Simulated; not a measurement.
**Nb under a change: Nb → Y**

The reference is Nb in the bcc (W type) structure (space group Im-3m, No. 229; a = 3.310 Å).

One thing is altered: every Nb is replaced by Y, then cell and atoms are relaxed.

Method: PBE, without spin-orbit coupling. Settings: 16×16×16 k-points, 0.05 eV Fermi–Dirac smearing, for the changed cell.

```json
{
  "volume_per_atom": "33.00 Å³ (base 18.13 Å³)",
  "density": "4.47 g/cm³ (base 8.51 g/cm³)",
  "space_group": "Im-3m (No. 229) (base Im-3m (No. 229))",
  "shortest_interatomic_distance": "3.500 Å (base 2.866 Å)",
  "band_gap": "zero (base zero)"
}
```

No phonon test of stability was made. As relaxed here, Y is a hypothetical phase, not in the database extracts checked. The final runs are not spin-polarised. Y has a high density of states at the Fermi level and may be magnetic at this level.
